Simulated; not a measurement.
Hydrogenated amorphous carbon (C60H16), 76 atoms at 1.92 g/cm³, one PBE-relaxed geometry, zone centre. Methods: PBE-D3(BJ), scalar-relativistic without spin-orbit coupling; r2SCAN, scalar-relativistic without spin-orbit coupling; HSE06-D3(BJ), scalar-relativistic without spin-orbit coupling. Plane waves to 420 eV (r2SCAN 500 eV); exact exchange is cut at the cell's faces.

The cell was made by melting and quenching with the CHGNet potential and then relaxed with DFT. The hot cell started wider than the set density and was brought back towards it in steps. It is the lowest in DFT energy of 2 quenches. It is a model cell: composition and starting density were chosen by hand, and all elements were melted together. The geometry includes D3(BJ) dispersion. A short ab initio anneal came between quench and relaxation. Its density started from a set value of 1.87 and ended at 1.92 g/cm³. The simulated quench (nominally 640 K/ps over its main leg) is rapid and tends to freeze in more defects than a deposited or slowly cooled glass has. A cell of this size samples the disorder only roughly. Volume and shape were free in the relaxation. On a 2×2×2 Γ-centred mesh force components of up to 0.36 eV/Å stay, since the relaxation ran on one k-point at (1/4, 1/4, 1/4).

The relaxation ran on one k-point at (1/4, 1/4, 1/4). At PBE the gap is 0.73 eV on a 2×2×2 Γ-centred mesh, and the spacing at the zone centre alone 0.71 eV. This zone-centre PBE run had no spin polarisation, while r2SCAN and HSE06 were run with it, so their shifts against PBE can hold an effect of spin as well as of the functional.

What zone-centre spacing does r2SCAN give, roughly?

0.76 eV (+0.06 eV against unpolarised PBE); its state has local spin moments that cancel to a total of zero.

What zone-centre spacing does HSE06 give, roughly?

1.25 eV (+0.54 eV against unpolarised PBE); its state has local spin moments that cancel to a total of zero.

The highest filled and the lowest empty state spread over these numbers of atoms (participation numbers): PBE: 28.2 and 23.4; r2SCAN: 27.7 and 23.5; HSE06: 26.4 and 21.5.
